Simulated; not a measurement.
The crystal is rocksalt MgO, written in a tetragonal cell of eight atoms.

Tunnelling through a barrier is set by its complex band structure: the current falls as exp(−2κd) with the smallest κ.

Given:

```yaml
crystal:
  lattice:
    - [2.97527, 0.00000, 0.00000]
    - [0.00000, 2.97525, 0.00000]
    - [0.00000, 0.00000, 8.41535]
  atoms:
    - { symbol: Mg, position: [0.75000, 0.75000, 0.12500] }
    - { symbol: Mg, position: [0.25000, 0.25000, 0.37500] }
    - { symbol: Mg, position: [0.25000, 0.25000, 0.87500] }
    - { symbol: Mg, position: [0.75000, 0.75000, 0.62500] }
    - { symbol: O, position: [0.75000, 0.75000, 0.87500] }
    - { symbol: O, position: [0.25000, 0.25000, 0.62500] }
    - { symbol: O, position: [0.25000, 0.25000, 0.12500] }
    - { symbol: O, position: [0.75000, 0.75000, 0.37500] }
```

The cell was relaxed by PBE-D3(BJ).

Transport runs along the normal of the first two printed cell vectors, the (100) plane of the conventional cell.

The gap is the functional's own, uncorrected, and κ follows it; spin-orbit coupling is left out. Mid-gap means the computed energy nearest the middle.

Question: Estimate the band gap and the smallest decay constant κ at mid-gap that r2SCAN run with an electronic-structure code returns for this system.

Answer: Gap 5.66 eV on a 10×10×4 mesh; κ = 0.372 1/Å, at the zone centre.
